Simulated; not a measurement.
Start from Co in the hcp (Mg type) structure (space group P6_3/mmc, No. 194; ferromagnetic; relaxed with 0.1 eV smearing).

```
Co
1.0
    2.45626     0.00000     0.00000
   -1.22813     2.12718     0.00000
    0.00000     0.00000     3.97213
Co
2
Direct
  0.66667   0.33333   0.25000
  0.33333   0.66667   0.75000
```

Calculations: PBEsol/PAW, without spin-orbit coupling.

For the base:

* **Pressure**: 0.0 GPa
* **Magnetic state**: ferromagnetic
* **Largest site moment**: 1.63 μB
* **Band gap**: zero

Perturbation: every lattice vector is shortened by 1.23 %; the atoms relax in the strained cell.

Q: Predict the new energy relative to the base.

A: The energy increases by 11 meV/atom.

Q: What does the calculation give for the pressure after the change?

A: The pressure (mean of the normal stresses, compression positive) goes from zero to 9.8 GPa.

Q: Predict the new magnetic state.

A: The magnetic state remains ferromagnetic.

Q: How does this affect the largest site moment?

A: The largest site moment stays essentially unchanged (1.63 μB against 1.59 μB).

Q: Predict the new band gap.

A: The band gap remains zero.

The magnetic state is the one reached from the starting moments; the real material's order can differ, and small cells can't hold many antiferromagnetic ones. Stability against distortions was not tested. The base started in P-3m1 and relaxed to P6_3/mmc at this level.
